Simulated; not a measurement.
Where the default PAW files enter, the runs use the earlier of the program's two default sets.

**Evanescent states of MoSe₂ (P6_3/mmc, 6 atoms a cell, 20.0 Å³ an atom, 2 GPa at this level) along the normal of (100)**

The numbers are results of r2SCAN (plane waves, PAW), not measurements.

No gap correction and no spin-orbit coupling; mid-gap is the computed energy nearest the middle.

Energies count from the valence-band top; κ is the least over a 10×4 mesh across the current.

| E (eV) | κ (1/Å) | where |
|---|---|---|
| 0.03 | 0.080 | Γ |
| 0.09 | 0.140 | Γ |
| 0.15 | 0.182 | Γ |
| 0.21 | (withheld) | off Γ |
| 0.27 | (withheld) | off Γ |
| 0.33 | (withheld) | off Γ |
| 0.39 | (withheld) | off Γ |
| 0.45 | (withheld) | off Γ |
| 0.51 | (withheld) | off Γ |
| 0.57 | (withheld) | off Γ |
| 0.63 | (withheld) | off Γ |
| 0.69 | (withheld) | off Γ |
| 0.75 | 0.153 | off Γ |
| 0.81 | 0.127 | off Γ |
| 0.87 | 0.091 | off Γ |

### Question
Fill in the missing entries.

### Answer

- 0.21, κ (1/Å): 0.200
- 0.27, κ (1/Å): 0.202
- 0.33, κ (1/Å): 0.204
- 0.39, κ (1/Å): 0.204
- 0.45, κ (1/Å): 0.203
- 0.51, κ (1/Å): 0.202
- 0.57, κ (1/Å): 0.199
- 0.63, κ (1/Å): 0.190
- 0.69, κ (1/Å): 0.173
